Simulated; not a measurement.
Consider the following.

A slab with vacuum along the third vector:

```yaml
crystal:
  lattice:
    - [5.62478, 0.00000, 0.00000]
    - [1.70067, 5.36152, 0.00000]
    - [0.00000, 0.00000, 29.00000]
  atoms:
    - { symbol: F, position: [0.62985, 0.62985, 0.26857] }
    - { symbol: F, position: [0.13321, 0.74613, 0.29534] }
    - { symbol: F, position: [0.74613, 0.13321, 0.29534] }
    - { symbol: Mg, position: [0.43416, 0.43416, 0.29078] }
    - { symbol: F, position: [0.23443, 0.23443, 0.27421] }
    - { symbol: Mg, position: [0.78424, 0.78424, 0.31154] }
    - { symbol: F, position: [0.39633, 0.39633, 0.35901] }
    - { symbol: F, position: [0.87699, 0.47364, 0.35452] }
    - { symbol: F, position: [0.47364, 0.87699, 0.35452] }
    - { symbol: Mg, position: [0.09412, 0.09412, 0.32105] }
    - { symbol: F, position: [0.96238, 0.96238, 0.37503] }
    - { symbol: Mg, position: [0.57446, 0.57446, 0.39143] }
    - { symbol: F, position: [0.14452, 0.14452, 0.46893] }
    - { symbol: F, position: [0.66298, 0.26122, 0.44408] }
    - { symbol: F, position: [0.26122, 0.66298, 0.44408] }
    - { symbol: Mg, position: [0.94898, 0.94898, 0.43896] }
    - { symbol: F, position: [0.72374, 0.72374, 0.44620] }
    - { symbol: Mg, position: [0.34554, 0.34554, 0.47094] }
    - { symbol: F, position: [0.89921, 0.89921, 0.51495] }
    - { symbol: F, position: [0.42660, 0.94444, 0.54253] }
    - { symbol: F, position: [0.94444, 0.42660, 0.54253] }
    - { symbol: Mg, position: [0.68064, 0.68064, 0.51124] }
    - { symbol: F, position: [0.45840, 0.45840, 0.53015] }
    - { symbol: Mg, position: [0.07026, 0.07026, 0.55423] }
    - { symbol: F, position: [0.62748, 0.62748, 0.63657] }
    - { symbol: F, position: [0.14380, 0.72883, 0.59946] }
    - { symbol: F, position: [0.72883, 0.14380, 0.59946] }
    - { symbol: Mg, position: [0.41136, 0.41136, 0.59696] }
    - { symbol: F, position: [0.20066, 0.20066, 0.61837] }
    - { symbol: Mg, position: [0.83599, 0.83599, 0.63086] }
    - { symbol: F, position: [0.37721, 0.37721, 0.68514] }
    - { symbol: F, position: [0.90303, 0.41574, 0.71939] }
    - { symbol: F, position: [0.41574, 0.90303, 0.71939] }
    - { symbol: Mg, position: [0.16055, 0.16055, 0.68820] }
    - { symbol: F, position: [0.94603, 0.94603, 0.68493] }
    - { symbol: Mg, position: [0.57326, 0.57326, 0.70334] }
```

Slab: 36 atoms, F24Mg12, 13.1 Å thick at the start; k 5x5x1, smearing 0.025 eV, dipole-corrected; single point; on the structure that PBE left under its start's symmetry; no spin, no spin-orbit, no U. It is a (111) slab of rutile-type MgF2 with two unlike faces and a net dipole: the vacuum level above the top face lies 4.57 eV below that under the bottom one. Its gap and highest filled level are therefore those of this slab, not of bulk MgF2.

Problem. What is the computed highest filled level below the top vacuum level (unnamed code with r2SCAN, at the PBE geometry)?

Solution. 5.26 eV

Problem. Predict the surface energy (mean of two unlike faces) from r2SCAN, at the PBE geometry.

Solution. 2.01 J/m²

Problem. What gap of the slab on its k-mesh does r2SCAN, at the PBE geometry give?

Solution. 3.38 eV
